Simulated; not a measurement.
Base system: K$_{2}$S in the anti-fluorite structure (space group Fm-3m, No. 225).

```
CELL_PARAMETERS angstrom
      0.00000     3.73098     3.73098
      3.73098     0.00000     3.73098
      3.73098     3.73098     0.00000
ATOMIC_POSITIONS crystal
  K  0.25000 0.25000 0.25000
  K  0.75000 0.75000 0.75000
  S  0.00000 0.00000 0.00000
```

Cartesian axes are those of the cell as printed.

Level of theory: PBE, no spin-orbit coupling.

Perturbation: the cell is scaled by 1.0200 in all directions; the atoms relax in the strained cell.

Task: Predict the stress tensor and what it implies for the stiffness.

Result: Stress of the strained cell less that of the base (GPa, compression positive):
```
  -0.95    0.00    0.00
   0.00   -0.95    0.00
   0.00    0.00   -0.95
```

Then B = −ΔP/(ΔV/V₀) with ΔV/V₀ = 0.0612 gives secant stiffness values (nonlinear terms included at this strain): B ≈ 16 GPa.

As a check, the harmonic strain energy −½ V₀ Δσ:ε is 6.2 meV/atom; the computed energy rise is 6.6 meV/atom.

Whether these cells are dynamically stable was not tested.
